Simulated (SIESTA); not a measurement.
SIESTA run on Ca3Mg (I4/mmm, 4 atoms in the cell): self-consistent single point.

Level of theory: GGA PBEsol, numerical atomic orbitals DZP, PseudoDojo PBEsol standard norm-conserving potentials (rewritten from UPF to PSML) (SIESTA 5.4.2).

```yaml
crystal:
  lattice:
    - [-2.69950, 2.69950, 5.41182]
    - [2.69950, -2.69950, 5.41182]
    - [2.69950, 2.69950, -5.41182]
  atoms:
    - { symbol: Ca, position: [0.50000, 0.50000, 0.00000] }
    - { symbol: Ca, position: [0.25000, 0.75000, 0.50000] }
    - { symbol: Ca, position: [0.75000, 0.25000, 0.50000] }
    - { symbol: Mg, position: [0.00000, 0.00000, 0.00000] }
```

Reference input (self-consistent single point, DFT, LDA PW92, numerical atomic orbitals DZP, PseudoDojo LDA standard norm-conserving potentials (rewritten from UPF to PSML)): XC.functional = LDA; XC.authors = PW92; potentials = PseudoDojo LDA standard; PAO.BasisSize = DZP; PAO.EnergyShift = 0.01 Ry; MeshCutoff = 350 Ry; kgrid.MonkhorstPack = 7 7 7; OccupationFunction = FD; ElectronicTemperature = 0.05 eV; MaxSCFIterations = 150; SCF.Mixer.Method = Pulay; SCF.Mixer.Weight = 0.2. This run's input differs from it in these lines:

```diff
@@ -1,2 +1,2 @@
-# files in the folder: Ca.psml Mg.psml (PseudoDojo LDA standard)
+# files in the folder: Ca.psml Mg.psml (PseudoDojo PBEsol standard)
 SystemName  Ca3Mg
@@ -24,4 +24,4 @@
 
-XC.functional                LDA
-XC.authors                   PW92
+XC.functional                GGA
+XC.authors                   PBEsol
 PAO.BasisSize                DZP
```

Log, with long lists cut:

```
        iscf     Eharris(eV)        E_KS(eV)     FreeEng(eV)     dDmax    Ef(eV) dHmax(eV)
   scf:    1    -4756.765092    -4763.026343    -4763.047524  0.655238 -3.008160  3.363127
   scf:    2    -4763.206008    -4763.117623    -4763.138731  0.047383 -3.030642  2.654856
   scf:    3    -4763.317614    -4763.228874    -4763.250004  0.131422 -3.099459  0.262237
   scf:    4    -4763.229796    -4763.229533    -4763.250839  0.004560 -3.103144  0.043718
   scf:    5    -4763.229580    -4763.229564    -4763.250887  0.002251 -3.102847  0.015470
   scf:    6    -4763.229608    -4763.229588    -4763.250893  0.001612 -3.102718  0.016296
   scf:    7    -4763.229618    -4763.229604    -4763.250903  0.000872 -3.102871  0.004198
   scf:    8    -4763.229608    -4763.229606    -4763.250903  0.000160 -3.102908  0.001824
   scf:    9    -4763.229607    -4763.229607    -4763.250903  0.000116 -3.102951  0.000013
   scf:   10    -4763.229607    -4763.229607    -4763.250903  0.000001 -3.102951  0.000010
SCF Convergence by DM+H criterion
max |DM_out - DM_in|         :     0.0000008145
max |H_out - H_in|      (eV) :     0.0000099786
SCF cycle converged after 10 iterations

Using DM_out to compute the final energy and forces

siesta: E_KS(eV) =            -4763.2296

siesta: E_KS - E_eggbox =     -4763.2296

siesta: Atomic forces (eV/Ang):
     1    0.000000   -0.000000   -0.000000
     2   -0.000007    0.000007    0.000000
     3    0.000007   -0.000007   -0.000000
     4   -0.000000   -0.000000    0.000000
   Tot   -0.000000   -0.000000    0.000000
   Max    0.000007
   Res    0.000004    sqrt( Sum f_i^2 / 3N )
   Max    0.000007    constrained

Stress tensor Voigt[x,y,z,yz,xz,xy] (kbar):      -13.21      -13.21      -18.35        0.43        0.43       -0.14
(Free)E + p*V (eV/cell)    -4761.7814
   [... lines left out ...]
siesta: FreeEng =     -4763.250903
siesta: Cell volume =        157.749995 Ang**3
siesta:          14.92473017         14.92485461  kBar
   [... lines left out ...]
               3px
   4  9.999   1.999   1.567  -0.305   2.007   2.007   2.007   0.239   0.241
              0.239

mulliken: Qtot =       40.000

Mulliken Atomic Populations:
Atom #   charge [q] valence [e]  Species
     1    -0.013806   10.013806  Ca
     2     0.006594    9.993406  Ca
     3     0.006594    9.993406  Ca
     4     0.000617    9.999383  Mg
 Total     0.000000
```

The run converged in 10 iterations. Against the reference run the pressure goes from 0.64 to 1.49 GPa.

The starting cell comes from a database of computed structures (which also holds hypothetical and non-ambient phases and stackings), without a prior relaxation at this level. Its lattice was rescaled by a random factor within 2.5 % of one. Values carry the incompleteness of an atom-centred basis.
